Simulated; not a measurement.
Take MgSe in the rock salt structure (space group Fm-3m, No. 225; a = 5.472 Å) as the base. Axes: x, y, z lie along the cube axes.

Level of theory: r2SCAN/PAW, without spin-orbit coupling.

For the base:

- Shortest interatomic distance = 2.736 Å
- Electron mass = 0.48 mₑ along k, 0.25 mₑ across (at X)

Modification: the cell is compressed by 2.50 % along z with no lateral relaxation; the atoms relax in the strained cell.

Predict the new electron mass.

The electron mass becomes 0.46 mₑ along k, 0.26 mₑ across (at X) (base: 0.48 mₑ along k, 0.25 mₑ across (at X)).

Predict the new stress.

The stress (xx, yy, zz, yz, xz, xy; compression positive) amounts to (0.97, 0.97, 3.61, 0.00, 0.00, 0.00) GPa.

The levels and masses belong to the bands next to the band gap. Effective masses come from finite differences of ±0.01 Å⁻¹. Along k means along the line from Γ to the band edge. Whether these cells are dynamically stable was not tested.
